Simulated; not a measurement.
Consider TaS2 in the CdI2 type structure (space group P-3m1, No. 164; layered, stacked along the Cartesian z axis).

```
CELL_PARAMETERS angstrom
      3.27467     0.00000     0.00000
     -1.63734     2.83595     0.00000
      0.00000     0.00000     5.58770
ATOMIC_POSITIONS crystal
  Ta 0.00000 0.00000 0.00000
  S  0.33333 0.66667 0.27745
  S  0.66667 0.33333 0.72255
```

The other end (x = 1) is TaSi₂ (space group P-3m1, No. 164; a hypothetical phase, not in the database extracts checked; no longer layered once relaxed, as Si–Si bonds of 2.55 Å join the layers): 14.61 Å³/atom, gap zero; this end may not be an ambient phase.

Computed with Kohn–Sham DFT with the PBEsol-D3(BJ) functional, run with PAW and 420 eV plane waves, without spin-orbit coupling.

The TaS2 cell is the undistorted 1T form. It is too small to hold the charge-density wave of the real crystal, which is insulating at low temperature, so the zero gap below holds for the undistorted structure only.

Base values:

```
Quantity                         Value
-----------------------------  -------
Shortest interatomic distance  2.445 Å
Band gap                          zero
```

Modification: Si replaces 75.0 % of the S, ordered in a cell of 12 atoms (starting symmetry C2/m) and fully relaxed.

Starting cell:

```xyz
12
Lattice="0.0000 -5.4424 0.0000 -3.1422 0.0000 5.3616 -3.1422 0.0000 -5.3616" Properties=species:S:1:pos:R:3 pbc="T T T"
Ta     0.0000     0.0000     0.0000
Ta    -3.1422    -5.4424     0.0000
Ta    -4.7132    -2.7212     0.0000
Ta    -1.5711    -2.7212     0.0000
Si    -3.1422    -3.6283    -3.8740
S     -3.1422    -3.6283     1.4876
Si    -4.7132    -0.9071     1.4876
Si    -1.5711    -0.9071     1.4876
Si    -1.5711    -4.5353    -1.4876
Si    -4.7132    -4.5353    -1.4876
S     -3.1422    -1.8141     3.8740
Si    -3.1422    -1.8141    -1.4876
```

Problem. Estimate the effect on the mixing energy.

Solution. The mixing energy comes out as +0.09 eV/atom (to 0.01 eV only: unlike meshes or grids) (against an end that may be hypothetical).

Problem. Estimate the effect on the deviation of the volume from the linear.

Solution. The deviation of the volume from the linear (Vegard-type) interpolation amounts to -0.8 %.

Problem. What does the calculation give for the shortest interatomic distance after the change?

Solution. The shortest interatomic distance decreases by 0.060 Å to 2.385 Å.

Problem. What does the calculation give for the band gap after the change?

Solution. The band gap stays zero.

Each cell is one ordered arrangement of few atoms, which overstates ordering effects compared with a random alloy. No phonon test of stability was made. All final runs are without spin polarisation. An odd electron count without spin: TaS2 and TaSi2. TaSi2 changed shape or symmetry markedly on relaxing and may have left the parent's structure type. Under x(Si) = 0.75, 12 atoms, C2/m the cell changed shape so far that it is another structure. The program warned that a D3 coordination switch lies within reach, so dispersion energies are less smooth here.
